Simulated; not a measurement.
A self-consistent single point of Al3Sc (P4mm, 4 atoms in the cell) with the unnamed code.

Method of the run: PBE (plane waves, PAW; the unnamed code).

```yaml
crystal:
  lattice:
    - [4.08770, 0.00000, 0.00000]
    - [0.00000, 4.08770, 0.00000]
    - [0.00000, 0.00000, 4.08770]
  atoms:
    - { symbol: Sc, position: [0.00000, 0.00000, 0.01223] }
    - { symbol: Al, position: [0.00000, 0.50000, 0.50000] }
    - { symbol: Al, position: [0.50000, 0.00000, 0.50000] }
    - { symbol: Al, position: [0.50000, 0.50000, 0.00000] }
```

Reference input (self-consistent single point, DFT, PBE, plane waves, default PAW files): basis.ecutwfc = 420 eV; kpoints.mp_grid.grid = 8 8 8; hamiltonian.xc = pbe; hamiltonian.pseudopotentials = {kind: paw} (the program's default PAW files); scf.occupations.method = fermi_dirac; scf.occupations.width = 0.1 eV. This run's input differs from it in these lines:

Unnamed-code input:
```diff
@@ -15,3 +15,3 @@
   mp_grid:
-    grid: [8, 8, 8]
+    grid: [6, 6, 6]
 hamiltonian:
@@ -23,3 +23,3 @@
     method: fermi_dirac
-    width: 0.1
+    width: 0.05
 output:
```

The program printed (abridged):

```
SCF iter   1: F=—  HF=-3750.115139 eV  |F-HF|=—  |Δ(HF+E_count)|=         —  Δρ=2.43e-3  dr2=1.11e-2  ethr=1.77e-3  ⟨swp⟩=5.7  Hψ=3310  notcnv=0
all-band conjugate gradients solve this SCF's bands
preconditioner: auto → Kerker (q_TF=auto, 2.223 Å⁻¹)
SCF iter   2: F=—  HF=-3750.113044 eV  |F-HF|=—  |Δ(HF+E_count)|=   2.09e-3  Δρ=1.20e-3  dr2=2.10e-3  ethr=5.55e-5  ⟨swp⟩=1.9  Hψ=961  notcnv=0
SCF iter   3: F=—  HF=-3750.112597 eV  |F-HF|=—  |Δ(HF+E_count)|=   4.47e-4  Δρ=4.63e-4  dr2=3.44e-4  ethr=1.05e-5  ⟨swp⟩=2.2  Hψ=782  notcnv=0
SCF iter   4: F=—  HF=-3750.112512 eV  |F-HF|=—  |Δ(HF+E_count)|=   8.53e-5  Δρ=8.30e-5  dr2=5.37e-6  ethr=1.72e-6  ⟨swp⟩=2.0  Hψ=778  notcnv=0
SCF iter   5: F=—  HF=-3750.112559 eV  |F-HF|=—  |Δ(HF+E_count)|=   4.79e-5  Δρ=1.58e-5  dr2=1.03e-7  ethr=2.68e-8  ⟨swp⟩=2.1  Hψ=778  notcnv=0
SCF iter   6: F=-3750.112559 eV  HF=-3750.112559 eV  |F-HF|=1.65e-10  |Δ(HF+E_count)|=   2.23e-8  Δρ=2.46e-6  dr2=2.48e-9  ethr=5.00e-10  ⟨swp⟩=4.4  Hψ=2133  notcnv=0
SCF 1 converged in 6 iterations: F = -3750.112559 eV  dr2 = 2.48e-9
Free energy (F): -3750.112559 eV
Internal energy: -3750.095926 eV  (E = F + TS)
E sigma→0 (E₀):  -3750.104243 eV
Entropy (-TS):   -0.016634 eV (-4.158 meV/atom)
Fermi energy:    9.370396 eV
--- Forces (eV/Å), atoms counted from 1 ---
  atom   1  Sc    -0.00000000     0.00000000    -0.48656892
  atom   2  Al     0.00000000     0.00000000     0.22147805
  atom   3  Al     0.00000000     0.00000000     0.22147805
  atom   4  Al     0.00000000     0.00000000     0.04361218
--- Stress (GPa, compression-positive) ---
        1.172114       0.000000      -0.000000
        0.000000       1.172114       0.000000
       -0.000000       0.000000       1.187656
  P = ⅓ Tr σ = 1.1773 GPa (11.773 kbar)
  The stress holds the Pulay correction. Without it, at fixed plane waves, as pw.x and ABINIT print it: P = 1.1168 GPa
```

The run converged in 6 iterations. Against the reference run the free energy goes up by 7.1 meV/atom, the pressure goes from 1.32 to 1.18 GPa and the largest force moves little (0.485 to 0.487 eV/Å).

The starting cell has typed, rounded lattice constants, without a prior relaxation at this level. Its lattice was rescaled by up to half a per cent. One atom was moved a little off its site on purpose. The unnamed code's pressure includes its estimate of the finite-basis (Pulay) stress.
